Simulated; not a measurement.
Consider the surface energy of the Ir(111) slab, the mean of its two faces. Reaction: 12 Ir (fcc) → cell A.

A: a slab of Ir (fcc, Fm-3m) cut along (111), 12 atoms, hexagonal cell of 2.74 Å (6.5 Å²), symmetry P-3m1, 24.5 Å thick under 16 Å of vacuum, in-plane vectors held at the crystal's; planes from bottom to top: Ir × 12; all atoms within 0.5 Å of the crystal's sites, so no reconstruction; spin state with PBE: run without spin.

Setting: static, neutral cells (PAW) whose structures rest at the PBE level. The program runs with its default PAW set. Other levels take these structures. The lattices are those relaxed with PBE, so at other levels the solids can be strained, which can widen or narrow the spread. A dispersion term was computed only beside PBE (D3(BJ)) and r2SCAN (D4), and is taken off here. Spin-orbit coupling is left out.

Measured surface energy, not of this face alone: 3.00 J/m² (average face, approximate extrapolation to 0 K; as tabulated in arXiv:mtrl-th/9602003). It is no value for one ideal face, so it sets the scale and ranks no level.

### Question
What do the levels (PBE, LDA, PBEsol, RPBE, r2SCAN) give beside the measured value?

### Answer
```json
[
 {"Level": "PBE", "computed (J/m²)": "2.30", "computed less measured": "-0.70"},
 {"Level": "LDA", "computed (J/m²)": "2.88", "computed less measured": "-0.12"},
 {"Level": "PBEsol", "computed (J/m²)": "2.72", "computed less measured": "-0.28"},
 {"Level": "RPBE", "computed (J/m²)": "2.07", "computed less measured": "-0.93"},
 {"Level": "r2SCAN", "computed (J/m²)": "2.56", "computed less measured": "-0.44"}
]
```

The levels span 0.81 J/m², from RPBE (2.07) to LDA (2.88).
